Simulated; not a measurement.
# A computed series for GaP: response to strain

The parent structure is GaP in the zinc blende structure (space group F-43m, No. 216; a = 5.506 Å). Axes: x, y, z lie along the cube axes.

Strains are applied to the cell and any free atomic positions relax; under biaxial strain the out-of-plane vector relaxes too.

All numbers come from PBE, no spin-orbit coupling.

Notes on the quantities. energy relative to the base: free energy F.

| biaxial strain, plane normal [111], relaxed out of plane (%) | energy relative to the base (meV/atom) |
|---|---|
| 0 | 0.0 |
| 0.42 | 0.4 |
| 0.83 | ? |
| 1.25 | 3.6 |
| 1.67 | 6.4 |
| 2.08 | 9.8 |
| 2.5 | 14.0 |

Question: Fit ΔE = Aε² + Bε³ (ε in %) to the rows shown and predict the withheld row.

Answer: Least squares on the printed values gives A = 2.39 and B = -0.059 meV/atom (largest residual 0.0 meV/atom); this predicts 1.6 meV/atom, and the run gives 1.6 meV/atom, in agreement.

Whether these cells are dynamically stable was not tested.
